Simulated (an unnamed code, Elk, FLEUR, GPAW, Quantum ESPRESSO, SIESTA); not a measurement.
## Code comparison for Mn₂Ge (P6_3/mmc, 6 atoms in the cell)

Self-consistent single point, at a second geometry (lattice scaled by 0.98). First geometry:

```
CELL_PARAMETERS angstrom
      4.14495     0.00000     0.00000
     -2.07248     3.58963     0.00000
      0.00000     0.00000     5.05503
ATOMIC_POSITIONS crystal
  Mn 0.00000 0.00000 0.50000
  Mn 0.00000 0.00000 0.00000
  Mn 0.66667 0.33333 0.25000
  Mn 0.33333 0.66667 0.75000
  Ge 0.66667 0.33333 0.75000
  Ge 0.33333 0.66667 0.25000
```
Moments meant for the start (each program seeds them in its own way; μB, in the order of the atoms Mn Mn Mn Mn Ge Ge): 4.0 4.0 4.0 4.0 0.0 0.0.

Shared settings, as the unnamed code writes them: kpoints.mp_grid.grid = 5 5 3; scf.occupations.method = gaussian; scf.occupations.width = 0.0037 Ry. Potentials and cutoffs stand in the table.

```tsv
code	model	ΔF from the first geometry (meV/atom)	pressure (GPa)	size of the net moment (μB/atom)	cutoff
Quantum ESPRESSO	LDA (PZ), GBRV 1.5 ultrasoft (LDA) pseudopotentials	-37.9	-4.03	1.15	50 Ry
unnamed code	LDA (PW92), PAW files made with PBE	-39.6	-4.12	1.14	30.9 Ry
Elk	LDA (PW92), all-electron FP-LAPW, Elk's shipped species files, APW+lo basis with extra local orbitals	–	–	1.14	rgkmax 7.5
FLEUR	LDA (Vosko-Wilk-Nusair), all-electron FLAPW (FLEUR), scalar-relativistic valence	–	–	1.14	Kmax 3.8 1/bohr
SIESTA	LDA PW92, numerical atomic orbitals DZP, PseudoDojo LDA standard norm-conserving potentials (rewritten from UPF to PSML)	-27.0	-1.87	1.15	grid 350 Ry
GPAW	LDA (Perdew-Wang 92), GPAW PAW datasets LDA (gpaw-data 1.0.1)	-38.7	-2.99	1.14	850 eV
```

For Quantum ESPRESSO (by 0.7 GPa) and the unnamed code (by 0.5 GPa) the energy change implies a higher mean pressure, against the two pressures, than for the other programs: a sign of finite-basis (Pulay) stress.

A dash marks a value that a program does not give, or that is left out as unsure.

On the unnamed code's run: the magnetic order is the one reached from the typed start; others were not searched systematically.

The spread over the programs that give each value: ΔF from the first geometry within 12.6 meV/atom; pressure within 2.25 GPa; size of the net moment within 0.01 μB/atom.

SIESTA uses small atom-centred bases, whose incompleteness enters pressures, forces and empty levels differently from a plane-wave cutoff. Elk and FLEUR treat all electrons, but the usual bases taken here (sphere radii, linearisation, local orbitals, empty states) were not tested for convergence, so the values are no reference for the others. The unnamed code's pressure is given at a fixed set of plane waves, as the other plane-wave codes print theirs; with its correction for the finite basis it is -3.88 GPa (the shift of 0.23 GPa shows how far the cutoff is from converged). The same LDA comes in different parametrisations, which differ slightly. In the pressure, SIESTA (by 2.16) and GPAW (by 1.04) lie more than 1 GPa from the median of the plane-wave programs.

The shared mesh is coarse (it stands for a supercell whose shortest vector is 15 Å), so the values are not converged in it.

The starting cell comes from a database of computed structures (which also holds hypothetical and non-ambient phases and stackings), without a prior relaxation at this level. Its lattice was rescaled by a random factor within 2.5 % of one. For this run, on top of that: lattice scaled by 0.98.

Keys are those of the unnamed code.
